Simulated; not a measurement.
For Pt (Im-3m, No. 229, 1 atom in the cell; start mp-2646979; another form than the element's usual one), LDA (PAW) gives:

| Quantity | Result |
|---|---|
| equilibrium lattice constant a | 3.102 Å |
| bulk modulus | 296 GPa |
| cohesive energy | 7.00 eV/atom |

Q: What does r²SCAN (PAW) give for the same quantities?

A: 
- lattice constant a: 3.140 Å (grows by 1.2 %)
- bulk modulus: 259 GPa (shrinks by 12 %)
- cohesive energy: 5.59 eV/atom (falls by 1.41 eV/atom)

Changes are worked out from the printed values.

Unless a cell is named, each level is at its own relaxed cell (LDA 14.92, r²SCAN 15.48 Å³/atom).

Levels without +SOC leave out spin–orbit coupling, which shifts energies and cells of such heavy elements.

The crystal itself was run without spin with LDA, r²SCAN; a magnetic state was not tried in these runs.

Caveats: the bulk modulus is −V dP/dV from two relaxed cells at ±2 % in volume (LDA, r²SCAN); the relaxation could not lower the start's symmetry, so the cell can be a saddle point above a distorted one (LDA, r²SCAN). The program's density-functional and Hartree–Fock values are scalar-relativistic unless marked +SOC, with PAW data made under PBE.

A start named mp-… is a Materials Project structure, which need not be a measured phase.
